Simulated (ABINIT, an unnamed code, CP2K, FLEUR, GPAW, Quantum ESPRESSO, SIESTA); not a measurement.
## One structure in several programs: YSF (P4/nmm, 6 atoms in the cell)

Self-consistent single point, at a second geometry (lattice scaled by 0.98). First geometry:

```
CELL_PARAMETERS angstrom
      3.76469     0.00000     0.00000
      0.00000     3.76469     0.00000
      0.00000     0.00000     6.81165
ATOMIC_POSITIONS crystal
  Y  0.00000 0.50000 0.22723
  Y  0.50000 0.00000 0.77277
  S  0.00000 0.50000 0.64557
  S  0.50000 0.00000 0.35443
  F  0.00000 0.00000 0.00000
  F  0.50000 0.50000 0.00000
```

Shared settings, as the unnamed code writes them: kpoints.mp_grid.grid = 6 6 4; scf.occupations.method = fixed. Potentials and cutoffs stand in the table.

| code | model | ΔF from the first geometry (meV/atom) | pressure (GPa) | largest force (eV/Å) | gap on the mesh (eV) | cutoff |
|---|---|---|---|---|---|---|
| CP2K | PBEsol, GPW, DZVP-MOLOPT-SR-GTH basis, GTH-PBE potentials (GTH_POTENTIALS) | 10.3 | 5.74 | 0.254 | 1.014 | grid 550 Ry |
| FLEUR | PBEsol, all-electron FLAPW (FLEUR), scalar-relativistic valence | 8.1 | – | 0.236 | 1.041 | Kmax 3.9 1/bohr |
| GPAW | PBEsol, GPAW PAW datasets PBEsol (made by gpaw-setup) | 4.6 | – | 0.240 | 1.037 | 950 eV |
| unnamed code | PBEsol, PAW files made with PBE | 7.3 | 4.93 | 0.244 | 1.030 | default |
| ABINIT | PBEsol, norm-conserving pseudopotentials (PseudoDojo nc-sr-04 PBEsol standard) | 6.7 | 4.98 | 0.240 | 1.036 | 42 Ha |
| SIESTA | GGA PBEsol, numerical atomic orbitals TZP, PseudoDojo PBEsol standard norm-conserving potentials (rewritten from UPF to PSML) | -1.2 | 3.78 | 0.312 | 0.992 | grid 300 Ry |
| Quantum ESPRESSO | PBEsol, SSSP 1.1.2 efficiency (PBE) pseudopotentials | 7.7 | 4.98 | 0.245 | 1.022 | 40 Ry |

Size of the force on each atom (eV/Å): Sizes of forces hide their directions.

```csv
code,Y1,Y2,S3,S4,F5,F6
CP2K,0.071,0.071,0.254,0.254,0.000,0.000
FLEUR,0.050,0.050,0.236,0.236,0.000,0.000
GPAW,0.051,0.051,0.240,0.240,0.000,0.000
unnamed code,0.005,0.005,0.244,0.244,0.000,0.000
ABINIT,0.023,0.023,0.240,0.240,0.000,0.000
SIESTA,0.144,0.144,0.312,0.312,0.000,0.000
Quantum ESPRESSO,0.004,0.004,0.245,0.245,0.000,0.000
```

A dash marks a value that a program does not give, or that is left out as unsure.

Gaps are read on the mesh.

The spread over the programs that give each value: ΔF from the first geometry within 11.5 meV/atom; pressure within 1.96 GPa; largest force within 0.076 eV/Å; gap on the mesh within 0.049 eV.

CP2K and SIESTA use small atom-centred bases, whose incompleteness enters pressures, forces and empty levels differently from a plane-wave cutoff. FLEUR treats all electrons, but the usual bases taken here (sphere radii, linearisation, local orbitals, empty states) were not tested for convergence, so the values are no reference for the others. The unnamed code's pressure is given at a fixed set of plane waves, as the other plane-wave codes print theirs; with its correction for the finite basis it is 5.10 GPa. The pressure of GPAW is left out: its cutoff lies under the one at which its stress was checked. In the pressure, SIESTA (by 1.19) lies more than 1 GPa from the median of the plane-wave programs. In the force vectors, CP2K (by 0.085) and SIESTA (by 0.130) lie more than 0.08 eV/Å from the median of the plane-wave programs.

The starting cell comes from a database of computed structures (which also holds hypothetical and non-ambient phases and stackings), without a prior relaxation at this level. Its lattice was rescaled by a random factor within 2.5 % of one. For this run, on top of that: lattice scaled by 0.98.

Keys are those of the unnamed code.
